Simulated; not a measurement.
Base system: Ir in the fcc (Cu type) structure (space group Fm-3m, No. 225).

```
Ir
1.0
    0.00000     1.93542     1.93542
    1.93542     0.00000     1.93542
    1.93542     1.93542     0.00000
Ir
1
Direct
  0.00000   0.00000   0.00000
```

Cartesian axes are those of the cell as printed.

Method: DFT with PBE, PAW potentials and a 420 eV plane-wave cutoff, no spin-orbit coupling.

Strains are applied to the cell and any free atomic positions relax; under biaxial strain the out-of-plane vector relaxes too.

One change was made to it. Results:

The energy increases by 1.4 meV/atom; the pressure (mean of the normal stresses, compression positive) is nearly the same (0.0 GPa against 0.1 GPa).

### Question
What was done to the base?
A. uniaxial strain ε_xx = −4.76 %
B. tensor shear ε_xz = −0.55 %
C. biaxial strain +1.28 %, plane normal [001], relaxed out of plane

### Answer
B, tensor shear ε_xz = −0.55 %. For comparison, the energy relative to the base in the other runs: uniaxial strain ε_xx = −4.76 % gives +67 meV/atom; biaxial strain +1.28 %, plane normal [001], relaxed out of plane gives +9.1 meV/atom.

Without a gap, meshes like the base's 21×21×21 leave anisotropic stresses uncertain by several tenths of a GPa, and small strain energies with them. Whether these cells are dynamically stable was not tested. All final runs are without spin polarisation.
